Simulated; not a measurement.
Starting geometry of a relaxation of a model of amorphous Si13O30H2 on silicon (001), as a machine-learned potential (CHGNet) left it. It is a model cell: composition and starting density were chosen by hand.

```
H2O30Si45
1.0
    7.73575     0.00000     0.00000
    0.00000     7.73575     0.00000
    0.00000     0.00000    22.50016
Si O H
45 30 2
Direct
  0.21760   0.26129   0.01494
  0.32965   0.76425   0.02071
  0.79494   0.26141   0.01140
  0.74087   0.75450   0.00675
  0.26493   0.01356   0.07533
  0.26326   0.50436   0.07471
  0.76520   0.00377   0.06869
  0.76616   0.50773   0.07181
  0.00948   0.99566   0.13296
  0.01067   0.50102   0.13451
  0.51728   0.00469   0.13344
  0.51475   0.49195   0.13413
  0.00527   0.24194   0.19544
  0.00539   0.74707   0.19502
  0.50984   0.24364   0.19773
  0.50724   0.74569   0.19303
  0.24944   0.23259   0.25806
  0.25891   0.73894   0.25380
  0.76063   0.23231   0.25899
  0.74996   0.73737   0.25491
  0.25001   0.97212   0.32051
  0.24886   0.48867   0.31497
  0.74519   0.97174   0.32168
  0.75593   0.48714   0.31646
  0.99964   0.87331   0.37278
  0.00456   0.54427   0.37576
  0.49166   0.96986   0.38376
  0.49901   0.46319   0.37336
  0.01192   0.32499   0.45301
  0.97840   0.83300   0.47346
  0.45542   0.23016   0.44010
  0.49483   0.70147   0.43342
  0.77925   0.98613   0.78603
  0.13245   0.96698   0.72385
  0.44901   0.47127   0.73549
  0.74711   0.57347   0.64795
  0.14427   0.61141   0.66362
  0.29901   0.79013   0.54383
  0.44138   0.07289   0.73183
  0.27353   0.46363   0.86259
  0.43113   0.27693   0.93750
  0.72575   0.28753   0.55059
  0.68381   0.90658   0.57045
  0.22127   0.08564   0.85376
  0.05159   0.76429   0.91386
  0.21306   0.69253   0.60137
  0.62203   0.56456   0.70709
  0.38995   0.08933   0.89580
  0.28745   0.05004   0.68092
  0.50241   0.26761   0.74103
  0.28882   0.47524   0.68735
  0.35806   0.65844   0.49178
  0.67238   0.43432   0.60019
  0.13014   0.76088   0.71466
  0.94333   0.04526   0.73311
  0.95177   0.52524   0.65957
  0.38306   0.53295   0.80063
  0.00300   0.26177   0.98801
  0.16165   0.28340   0.83817
  0.64019   0.27292   0.95745
  0.53054   0.75520   0.98972
  0.74164   0.77038   0.62226
  0.60897   0.95204   0.73487
  0.47148   0.89810   0.56517
  0.57150   0.26592   0.50204
  0.27963   0.00738   0.78382
  0.19434   0.78182   0.96526
  0.11230   0.60439   0.87003
  0.73590   0.10484   0.58917
  0.90817   0.34524   0.51976
  0.85780   0.75233   0.94090
  0.23529   0.22447   0.46753
  0.14599   0.92022   0.51739
  0.79026   0.86541   0.50955
  0.07376   0.94616   0.87252
  0.21041   0.11154   0.48936
  0.92471   0.17361   0.42946
```

All values below come from PBE, scalar-relativistic without spin-orbit coupling (plane waves to 420 eV, PAW). Sampling: a 2×2×1 Γ-centred mesh; Fermi-Dirac width 0.05 eV; no spin polarisation. The cell may change along c alone.

Bonds are counted up to Si-Si 2.60 Å, Si-O 2.04 Å, Si-H 1.70 Å, O-O 1.58 Å, O-H 1.16 Å, H-H 0.90 Å. Two cations that share two anions don't count as bonded, nor two that share one unless they lie closer than Si-Si 2.38 Å.

### Question
What does the relaxation do?

### Answer
The energy falls by 23 meV/atom in 22 steps, and the largest force component goes from 1.66 to 0.016 eV/Å. The calculation finished and met its thresholds. The volume changes by -2.3 %, to 1315.5 Å³ (the energy change holds a step of up to some meV/atom where a fresh plane-wave basis is taken at the new cell). Stress components of up to 3.7 GPa stay. Mean coordination at one set of cut-offs (metal atoms count anions alone where O, N, F or Cl are present; crystal and film together): Si 3.91 to 3.91, O 2.07 to 2.07, H 1.00 to 1.00. A later run seeded with moments lost them.

### Question
Which 6 atoms move most, and how (Å, apart from the cell's own change and a common shift)?

### Answer

```json
[
 {"atom": "Si33", "dx": "0.00", "dy": "-0.68", "dz": "-0.41"},
 {"atom": "O74", "dx": "0.20", "dy": "0.58", "dz": "0.20"},
 {"atom": "Si32", "dx": "0.50", "dy": "0.04", "dz": "0.22"},
 {"atom": "O53", "dx": "0.02", "dy": "0.36", "dz": "-0.28"},
 {"atom": "O69", "dx": "-0.13", "dy": "0.35", "dz": "0.25"},
 {"atom": "Si30", "dx": "-0.02", "dy": "-0.18", "dz": "0.36"}
]
```
